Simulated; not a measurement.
Defect migration in hcp Ru: Zn-vacancy pair (Zn on one host Ru site, one Ru site vacant), neutral cell. The step: direct exchange of Zn with the vacancy (Zn-vacancy distance between ideal sites 2.72 Å throughout); the atom moves 2.59 Å along (-0.95, 0.00, 0.00) of the unit cell; the moving atom starts with neighbours 2 Ru at 2.67, 4 Ru at 2.69, Ru at 2.74, Ru at 2.75, 2 Ru at 2.77, Ru at 2.82 Å and ends with 2 Ru at 2.67, 4 Ru at 2.69, Ru at 2.74, Ru at 2.75, 2 Ru at 2.77, Ru at 2.82 Å. DFT values are from the program (plane-wave PAW, 420 eV unless said) in a cell of 36 host sites, spin-restricted, static, with no finite-size correction. Forms of the defect that were not tried may lie lower. The start lies 0.11 eV above the lowest site run (PBE). For the PBE band: the saddle point's order was not checked, and it lies on a symmetry element of the cell, where a band can be held.

```json
[
 {"Level": "CHGNet universal potential (has no charge state), its own band", "Forward barrier (eV)": "0.27", "Cost of the band or of the saddle's single point": "-"},
 {"Level": "PBE, a 2×2×2 k-point mesh shifted by half a step along c, band relaxed", "Forward barrier (eV)": "0.77", "Cost of the band or of the saddle's single point": "roughly 27 core-minutes"},
 {"Level": "PBE, a 4×4×4 k-point mesh shifted by half a step along c, same geometries", "Forward barrier (eV)": "0.79", "Cost of the band or of the saddle's single point": "about 10 core-minutes (a rough figure)"},
 {"Level": "r2SCAN at 500 eV, a 2×2×2 k-point mesh shifted by half a step along c, same geometries", "Forward barrier (eV)": "0.75", "Cost of the band or of the saddle's single point": "about 3 core-minutes (a rough figure)"}
]
```

The program is a code for electronic structure.
